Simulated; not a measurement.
Results of r²SCAN-D4 (plane waves, PAW) for Mn3O4 (within 0.1 Å of I4₁/amd, No. 141; structure not from a measured cell).

Settings: plane-wave cutoff 500 eV, 8×8×8 k mesh, gaussian smearing 0.02 eV, ferrimagnetic order (Mn site moments, in the order of the list below: −3.9, −3.9, −3.3, +3.2, +3.2, +3.2 μB), scalar-relativistic PAW data made under PBE.

Cell (relaxed at this level; an interatomic distance lies near a switch of the D4 dispersion term, which can move the cell):

```yaml
crystal:
  lattice:
    - [5.53129, -2.85967, 0.02624]
    - [5.53129, 2.85967, 0.02624]
    - [-2.97747, 0.00000, 4.89011]
  atoms:
    - { symbol: Mn, position: [0.62569, 0.62569, 0.37692] }
    - { symbol: Mn, position: [0.37431, 0.37431, 0.62308] }
    - { symbol: Mn, position: [0.00000, 0.00000, 0.00000] }
    - { symbol: Mn, position: [0.50000, 0.00000, 0.00000] }
    - { symbol: Mn, position: [0.00000, 0.50000, 0.00000] }
    - { symbol: Mn, position: [0.00000, 0.00000, 0.50000] }
    - { symbol: O, position: [0.76929, 0.21752, 0.24473] }
    - { symbol: O, position: [0.23071, 0.78248, 0.75527] }
    - { symbol: O, position: [0.78248, 0.23071, 0.75527] }
    - { symbol: O, position: [0.21752, 0.76929, 0.24473] }
    - { symbol: O, position: [0.75740, 0.75740, 0.78556] }
    - { symbol: O, position: [0.24260, 0.24260, 0.21444] }
    - { symbol: O, position: [0.24314, 0.24314, 0.76819] }
    - { symbol: O, position: [0.75686, 0.75686, 0.23181] }
```

Predict the band gap.


- band gap: 0.97 eV (on the SCF k mesh)

Note: the magnetic order was assumed, not searched for or taken from measurement; the mixed valence is already ordered here, with Mn²⁺ on the tetrahedral sites and Mn³⁺ on the octahedral ones.

It cost around 4 core-hours (rough) of CPU time.
